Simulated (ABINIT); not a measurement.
ABINIT run on AgGaSe2 (I-42d, 8 atoms in the cell): self-consistent single point.

Method of the run: PBE, PAW (JTH v2.0 PBE PAW) (plane waves; ABINIT 10.0.3).

```
AgGaSe2
1.0
   -2.97493     2.97493     5.40355
    2.97493    -2.97493     5.40355
    2.97493     2.97493    -5.40355
Ga Ag Se
2 2 4
Direct
  0.50000   0.50000   0.00000
  0.25000   0.75000   0.50000
  0.00000   0.00000   0.00000
  0.75000   0.25000   0.50000
  0.87500   0.83500   0.46000
  0.16500   0.62500   0.04000
  0.37500   0.41500   0.54000
  0.58500   0.12500   0.96000
```

Reference input (self-consistent single point, DFT, PBE, plane waves, PAW (JTH v2.0 PBE PAW)): pseudos = [Ga.GGA_PBE-JTH.xml, Ag.GGA_PBE-JTH.xml, Se.GGA_PBE-JTH.xml]; ecut = 20 Ha; pawecutdg = 40 Ha; occopt = 3; tsmear = 0.00036749 Ha; ngkpt = 3 3 3; nshiftk = 1; shiftk = 0 0 0; potentials = JTH v2.0 PBE PAW; nband = 46; kptopt = 1; nstep = 80. This run's input differs from it in these lines:

```diff
@@ -27,3 +27,3 @@
 kptopt 1
-ngkpt 3 3 3
+ngkpt 4 4 4
 nshiftk 1
```

Output (repeated stretches shortened):

```
--- !BeginCycle
solver: {iscf: 17, nstep: 80, nline: 4, wfoptalg: 10, }
tolerances: {tolvrs: 1.00E-12, }
...

     iter   Etot(hartree)      deltaE(h)  residm     nres2
 ETOT  1  -272.86789813076    -2.729E+02 1.017E-01 1.119E+01
 ETOT  2  -273.03451546408    -1.666E-01 6.595E-03 1.883E+00
 ETOT  3  -273.03061235040     3.903E-03 1.687E-03 3.023E-01
 ETOT  4  -273.03076190332    -1.496E-04 6.284E-04 1.905E-02
 ETOT  5  -273.03084729111    -8.539E-05 4.562E-04 2.923E-03
   [... 8 lines left out ...]
 ETOT 14  -273.03089388590    -1.523E-11 2.372E-06 1.357E-10
 ETOT 15  -273.03089388593    -3.757E-11 2.479E-06 1.612E-11
 ETOT 16  -273.03089388593    -1.307E-12 1.149E-06 2.534E-12
 ETOT 17  -273.03089388593     6.992E-12 1.199E-06 4.795E-13
 At SCF step   17       nres2   =  4.80E-13 < tolvrs=  1.00E-12 =>converged.

 Cartesian components of stress tensor (hartree/bohr^3)
  sigma(1 1)= -1.75772311E-04  sigma(3 2)=  0.00000000E+00
  sigma(2 2)= -1.75772311E-04  sigma(3 1)=  0.00000000E+00
  sigma(3 3)= -1.70803908E-04  sigma(2 1)=  0.00000000E+00

 ----iterations are completed or convergence reached----

 reduced coordinates (array xred) for    8 atoms
       0.499999998362      0.499999997267     -0.000000001094
       0.249999998362      0.749999997267      0.499999998906
      -0.000000001638     -0.000000002733     -0.000000001094
       0.749999998362      0.249999997267      0.499999998906
       0.874999998362      0.834999996349      0.459999997987
       0.164999999281      0.624999997267      0.039999999825
   [... lines left out ...]
 Fermi (or HOMO) energy (hartree) =   0.05646   Average Vxc (hartree)=  -0.34703
   [... lines left out ...]
'-kT*entropy'       :  5.93643832468624E-16
total_energy        : -2.73030893974601E+02
total_energy_eV     : -7.42954846158182E+03
...

-Cartesian components of stress tensor (GPa)         [Pressure=  5.1227E+00 GPa]
- sigma(1 1)= -5.17139905E+00  sigma(3 2)=  0.00000000E+00
- sigma(2 2)= -5.17139905E+00  sigma(3 1)=  0.00000000E+00
- sigma(3 3)= -5.02522362E+00  sigma(2 1)=  0.00000000E+00

 Calculation completed.
```

The run converged in 17 iterations. 

The starting cell has typed, rounded lattice constants, without a prior relaxation at this level. Its lattice was rescaled by a random factor within 2.5 % of one. With a pressure of about 5 GPa the cell is away from its equilibrium volume at this level.

These are the values that this program gave, and no reference: the one-centre exchange-correlation terms come from a truncated expansion.

Cost on one core of a shared machine: roughly 6 min.
